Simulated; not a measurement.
Consider a (11-20) superlattice of 1 layers of ZnS and 3 of CdS (both in the wurtzite type), in-plane lattice that of ZnS; the cell holds Zn2S8Cd6 (ZnS held in this type, which need not be the stable form).

Calculation: PBE (plane waves to 420 eV, PAW). Scalar-relativistic, without spin–orbit coupling; PBE gaps are too small against experiment. Its k-point mesh 4×4×3, Fermi–Dirac width 0.01 eV.

### Question
Predict its period and gap.

### Answer
| Property | Value |
|---|---|
| period | 8.80 Å |
| in-plane lattice vector | 6.660 Å |
| strain of bulk CdS held on this lattice, in plane and along the normal | -8.37 and -7.66 %, then +9.95 % |
| PBE gap of the superlattice over the mesh and listed points off it | 1.29 eV |
